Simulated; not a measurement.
Functionals compared on the (111) surface of rock-salt ZrN in its 1x1 cell (cut with top plane N, bottom plane N), outermost plane spacing 1.33 Å in the ideal cut (one of several cuts of this face), with 1 N a cell over the bulk's ratio, in the program (plane waves, PAW). The structure was relaxed with PBE; the other rows are single points on it. Cutoff 420 eV (500 eV for r2SCAN).

Slab: 9 atoms, N5Zr4, 10.6 Å thick at the start; k 13x13x1, smearing 0.1 eV, dipole-corrected; all atoms relaxed; held to the start's symmetry, so lower structures may exist; no spin, no spin-orbit, no U. These notes are the PBE run's.

| functional | work function of the top face (eV) | rough cost of the single point |
|---|---|---|
| PBE | 6.12 | – |
| LDA | 6.51 | roughly 11 core-seconds |
| PBEsol | 6.22 | roughly 12 core-seconds |
| RPBE | 5.96 | around 12 core-seconds (rough) |
| r2SCAN | 6.25 | about 30 core-seconds (a rough figure) |

The program is a code for electronic structure.
